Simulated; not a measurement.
```yaml
crystal:
  lattice:
    - [7.73548, -0.00020, 0.06475]
    - [3.86740, 6.69897, 0.09360]
    - [-0.43308, 1.34409, 25.06852]
  atoms:
    - { symbol: P, position: [0.27728, 0.17640, 0.03633] }
    - { symbol: P, position: [0.76635, 0.15517, 0.02894] }
    - { symbol: P, position: [0.24947, 0.64148, 0.03241] }
    - { symbol: P, position: [0.75580, 0.61304, 0.02316] }
    - { symbol: Si, position: [0.28244, 0.13505, 0.12530] }
    - { symbol: Si, position: [0.78088, 0.12708, 0.11959] }
    - { symbol: Si, position: [0.27788, 0.62557, 0.12207] }
    - { symbol: Si, position: [0.77961, 0.62289, 0.11462] }
    - { symbol: Si, position: [0.94618, 0.78541, 0.14962] }
    - { symbol: Si, position: [0.45307, 0.78670, 0.14952] }
    - { symbol: Si, position: [0.94891, 0.28838, 0.15206] }
    - { symbol: Si, position: [0.45827, 0.28797, 0.15537] }
    - { symbol: Si, position: [0.96178, 0.76377, 0.24477] }
    - { symbol: Si, position: [0.46485, 0.76455, 0.24461] }
    - { symbol: Si, position: [0.96385, 0.26716, 0.24672] }
    - { symbol: Si, position: [0.46688, 0.26662, 0.24907] }
    - { symbol: Si, position: [0.63694, 0.42747, 0.27893] }
    - { symbol: Si, position: [0.13554, 0.42573, 0.27898] }
    - { symbol: Si, position: [0.63491, 0.92302, 0.27706] }
    - { symbol: Si, position: [0.13497, 0.92347, 0.27591] }
    - { symbol: Si, position: [0.65042, 0.40480, 0.37294] }
    - { symbol: Si, position: [0.15038, 0.40429, 0.37408] }
    - { symbol: Si, position: [0.64834, 0.90034, 0.37107] }
    - { symbol: Si, position: [0.14974, 0.90210, 0.37100] }
    - { symbol: Si, position: [0.32144, 0.06060, 0.40330] }
    - { symbol: Si, position: [0.81841, 0.06120, 0.40091] }
    - { symbol: Si, position: [0.32350, 0.56410, 0.40521] }
    - { symbol: Si, position: [0.82051, 0.56323, 0.40539] }
    - { symbol: Si, position: [0.33647, 0.03920, 0.49797] }
    - { symbol: Si, position: [0.82674, 0.04028, 0.49462] }
    - { symbol: Si, position: [0.33908, 0.54277, 0.50034] }
    - { symbol: Si, position: [0.83237, 0.54116, 0.50049] }
    - { symbol: Si, position: [0.00734, 0.70267, 0.52785] }
    - { symbol: Si, position: [0.50604, 0.70471, 0.53549] }
    - { symbol: Si, position: [0.00297, 0.19272, 0.52474] }
    - { symbol: Si, position: [0.50399, 0.20112, 0.53034] }
    - { symbol: P, position: [0.03561, 0.68684, 0.61754] }
    - { symbol: P, position: [0.53089, 0.71321, 0.62699] }
    - { symbol: P, position: [0.00757, 0.15065, 0.61368] }
    - { symbol: P, position: [0.51784, 0.17325, 0.62097] }
    - { symbol: Ti, position: [0.10076, 0.87141, 0.68337] }
    - { symbol: Ti, position: [0.74409, 0.86450, 0.68005] }
    - { symbol: Ti, position: [0.89446, 0.48090, 0.63919] }
    - { symbol: Ti, position: [0.48397, 0.66640, 0.72009] }
    - { symbol: Ti, position: [0.73715, 0.24687, 0.67997] }
    - { symbol: Ti, position: [0.29400, 0.42391, 0.68123] }
    - { symbol: Ti, position: [0.29331, 0.07772, 0.67393] }
    - { symbol: Ti, position: [0.85572, 0.98734, 0.77406] }
    - { symbol: Ti, position: [0.43418, 0.12870, 0.76946] }
    - { symbol: Ti, position: [0.75311, 0.70317, 0.78529] }
    - { symbol: Ti, position: [0.22230, 0.93973, 0.79673] }
    - { symbol: Ti, position: [0.62200, 0.36612, 0.78606] }
    - { symbol: Ti, position: [0.18113, 0.60009, 0.77516] }
    - { symbol: Ti, position: [0.99853, 0.32913, 0.74449] }
    - { symbol: Ti, position: [0.10255, 0.72755, 0.87532] }
    - { symbol: Ti, position: [0.66243, 0.96214, 0.86382] }
    - { symbol: Ti, position: [0.06067, 0.38891, 0.85365] }
    - { symbol: Ti, position: [0.53123, 0.62469, 0.86439] }
    - { symbol: Ti, position: [0.85016, 0.19850, 0.88053] }
    - { symbol: Ti, position: [0.42790, 0.34181, 0.87582] }
    - { symbol: Ti, position: [0.28769, 0.99796, 0.90543] }
    - { symbol: Ti, position: [0.99041, 0.90416, 0.96892] }
    - { symbol: Ti, position: [0.54626, 0.08292, 0.96981] }
    - { symbol: Ti, position: [0.79818, 0.66255, 0.93002] }
    - { symbol: Ti, position: [0.39193, 0.84613, 0.01068] }
    - { symbol: Ti, position: [0.54000, 0.46371, 0.96963] }
    - { symbol: Ti, position: [0.18180, 0.45741, 0.96695] }
    - { symbol: Ti, position: [0.99190, 0.24940, 0.97587] }
```

The first 40 atoms are the substrate (Si), the rest the film (Ti).

Level of theory: PBE (plane waves to 420 eV, PAW). Spin–orbit coupling is left out; the runs are not spin-polarised; PBE gaps are too small against experiment. Its k-point mesh 4×4×1, Fermi–Dirac width 0.05 eV.

Problem. Describe the bonding at the interfaces and give the barriers.

Solution. A periodic stack without vacuum, hcp Ti (0 0 1) on silicon (1 1 1), P on 4 of 4 substrate sites at each interface (film strained to the substrate, faces as cut): substrate slab P8Si32, film Ti28, surface cells [[0, -2], [2, -2]] and [[-3, -1], [-2, -3]], film strained by -0.5 and -0.5 %, faces Si/Si and Ti/Ti as cut. Each P sits atop a single Si, as the silicon is cut within its double layers (three broken bonds per surface atom), not between them, where Si (1 1 1) usually cleaves. The P layers are rumpled. The Ti film started as hcp, but all its layers, the inner ones too, have buckled strongly on relaxation, so the barriers are those of a distorted film, not of flat hcp planes.
```
Quantity                                                                                  Result
-------------------------------------------------------------------------------  ---------------
interface area                                                                           51.8 Å²
period                                                                                   25.06 Å
gaps in height of outermost atoms at the two interfaces                          0.31 and 0.31 Å
P–Ti contacts across the interfaces within 1.22 times the sum of covalent radii  33, mean 2.54 Å
hole barrier (PBE)                                                                       0.52 eV
electron barrier (PBE)                                                                   0.09 eV
```
